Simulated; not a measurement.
A set of cells, compared by their band gap.

Cell A: BaTiO3 (cubic perovskite, Pm-3m), 5 atoms in the cell; spin state with PBE: run without spin, k-point mesh 8×8×8 on the run's own vectors.
```
CELL_PARAMETERS angstrom
      4.01920     0.00000     0.00000
      0.00000     4.01920     0.00000
      0.00000     0.00000     4.01920
ATOMIC_POSITIONS crystal
  Ba 0.50000 0.50000 0.50000
  Ti 0.00000 0.00000 0.00000
  O  0.50000 0.00000 0.00000
  O  0.00000 0.50000 0.00000
  O  0.00000 0.00000 0.50000
```

Cell B: BaTiO3 (P4mm), 5 atoms in the cell; spin state with PBE: run without spin, k-point mesh 8×8×8 on the run's own vectors.
```cif
data_BaO3Ti
_chemical_formula_sum 'Ba1 Ti1 O3'
_space_group_name_H-M_alt 'P 1'
_space_group_IT_number 1
_cell_length_a 3.98455
_cell_length_b 3.98455
_cell_length_c 4.20545
_cell_angle_alpha 90.000
_cell_angle_beta 90.000
_cell_angle_gamma 90.000
loop_
_space_group_symop_operation_xyz
  'x, y, z'
loop_
_atom_site_label
_atom_site_type_symbol
_atom_site_fract_x
_atom_site_fract_y
_atom_site_fract_z
_atom_site_occupancy
Ba1 Ba 0.50000 0.50000 0.59146 1
Ti1 Ti 0.00000 0.00000 0.10885 1
O1 O 0.00000 0.50000 0.06008 1
O2 O 0.50000 0.00000 0.06008 1
O3 O 0.00000 0.00000 0.53953 1
```

Cell C: BaTiO3 (Amm2), 5 atoms in the cell; spin state with PBE: run without spin, k-point mesh 8×8×8 on the run's own vectors.
```
CELL_PARAMETERS angstrom
     -3.97088     0.00000     0.00000
      0.00000     2.89208     2.91794
      0.00000     2.89208    -2.91794
ATOMIC_POSITIONS crystal
  Ba 0.00000 0.00848 0.99152
  Ti 0.50000 0.52477 0.47523
  O  0.50000 0.97289 0.51005
  O  0.50000 0.48995 0.02711
  O  0.00000 0.48379 0.51621
```

Cell D: BaTiO3 (R3m), 5 atoms in the cell; spin state with PBE: run without spin, k-point mesh 8×8×8 on the run's own vectors.
BaTiO3 is modelled in the trigonal space group R3m, hexagonal axes (No. 160), Pearson symbol hR5. Conventional cell: a = b = 5.728 Å, c = 7.071 Å, α = β = 90.00°, γ = 120.00°. Ba on 3a is surrounded by 12 O at 2.784–2.978 Å (cuboctahedral). Ti on 3a is surrounded by 3 O at 1.868 Å and 3 O at 2.209 Å (octahedral). O on 9b has 1 Ti at 1.868 Å and 1 Ti at 2.209 Å and 4 Ba at 2.784–2.978 Å (octahedral). (Neighbours: up to the widest gap in distance over summed covalent radii, below 1.35, at either atom; cation-cation and far metal-metal contacts left out.)
(The calculation used a cell of 5 atoms; values per cell refer to that cell.)

Plane-wave PAW calculations with the program, its PAW set soft_1, cutoff 500 eV. The structures are at rest with PBE; other levels are single points on them. Neutral cells; Fermi-Dirac smearing of at most 0.05 eV in the solids, energies taken to zero width. The lattices are those relaxed with PBE, so at other levels the solids can be strained. No structure search was made; lower ones may exist. The runs are scalar-relativistic, without spin-orbit coupling. A dispersion term ran beside these levels; it doesn't touch the electrons. Gaps are highest filled to lowest empty Kohn-Sham level on the run's k-point mesh, states of defects and surfaces included; edges off the mesh make the true gap smaller, and under 0.08 eV counts as none; a gap is called direct where the least direct separation is within 0.02 eV of it.

**Question.** Predict the band gap (eV) of each cell with r2SCAN.

**Answer.** 
| cell | r2SCAN |
|---|---|
| A | 2.13 (indirect) |
| B | 2.21 (indirect) |
| C | 2.77 (indirect) |
| D | 3.00 (indirect) |

With r2SCAN the value is lowest for A and highest for D.
